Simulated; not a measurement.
Rutile CoF2 was calculated with PBE-D4 (plane waves, PAW).

Numerical settings: plane-wave cutoff 520 eV, spin-polarised with parallel moments, scalar-relativistic PAW data made under PBE.

Computed at the level's own relaxed cell.

Question: Predict the volume per atom, lattice constant a and c axis length.

Answer: 
- volume per atom = 11.81 Å³/atom
- lattice constant a = 4.680 Å
- c axis length = 3.234 Å

Note: the magnetic order was assumed, not searched for or taken from measurement; the bulk modulus comes from volumes at which shape and atoms were relaxed.

The computed numbers hold no vibrational or temperature effects.
